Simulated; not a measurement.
# TlBiS2 under a change: uniaxial strain ε_zz = +3.00 %

Consider TlBiS$_{2}$ (space group R-3m, No. 166; a = 4.1572 Å, c = 22.3342 Å (hexagonal axes)). Axes: x lies along a and z along c of the hexagonal cell.

It is then changed as follows: uniaxial strain ε_zz = +3.00 %, all other strain components held at zero, atoms relaxed at fixed cell.

Level of theory: PBE (PAW; 420 eV plane waves; no spin-orbit coupling). Γ-centred 9×9×9 mesh, Fermi–Dirac width 0.05 eV.

```csv
quantity,base,changed,shift
volume per atom,27.86 Å³,28.69 Å³,+0.836 Å³
energy relative to the base (free energy F),0 meV/atom,+4.3 meV/atom,+4.3 meV/atom
"pressure (mean of the normal stresses, compression positive)",0.00 GPa,-1.03 GPa,-1.03 GPa
band gap,0.50 eV,0.69 eV,+0.195 eV
gap character,direct at Γ,direct at Γ,–
hole mass,"0.25 mₑ along c, 0.23 mₑ across (at Γ)","0.33 mₑ along z, 0.30 mₑ across (at Γ)",–
"valence-band top at Γ (three highest levels, from the VBM)","0.00, -1.44, -1.44 eV","0.00, -1.24, -1.24 eV",–
largest internal atomic displacement,–,0.028 Å,–
"stress (xx, yy, zz, yz, xz, xy; compression positive)",–,"(-0.73, -0.73, -1.63, 0.00, 0.00, 0.00) GPa",–
```

With Bi and Tl present, leaving out spin-orbit coupling can change the band edges. Effective masses come from finite differences of ±0.01 Å⁻¹. Stability against distortions was not tested.
